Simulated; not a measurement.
## SnTe, pressure series

The reference is SnTe in the rock salt structure (space group Fm-3m, No. 225; a = 6.370 Å).

Cell and atoms are relaxed at each pressure.

Level of theory: r2SCAN (plane waves to 500 eV, PAW, no spin-orbit coupling).

```tsv
change	shortest interatomic distance	band gap	density
base	3.185 Å	0.13 eV	6.33 g/cm³
pressure −2 GPa	3.239 Å	0.28 eV	6.02 g/cm³
pressure −1 GPa	3.211 Å	0.20 eV	6.18 g/cm³
pressure 0.9 GPa	3.164 Å	0.07 eV	6.45 g/cm³
pressure 2.1 GPa	3.139 Å	zero	6.61 g/cm³
pressure 9 GPa	3.032 Å	zero	7.34 g/cm³
pressure 15 GPa	2.966 Å	zero	7.84 g/cm³
pressure 22.5 GPa	2.900 Å	zero	8.38 g/cm³
pressure 30 GPa	2.850 Å	zero	8.83 g/cm³
```

With Te present, leaving out spin-orbit coupling can change the band edges. Load acts through the strain it causes; cell and atoms are relaxed under it. Stability against distortions was not tested. Competing high-pressure phases were not computed. The final runs are not spin-polarised. The zero or small gap of SnTe can change with the level of theory.

The program is a quantum-chemistry and plane-wave code.
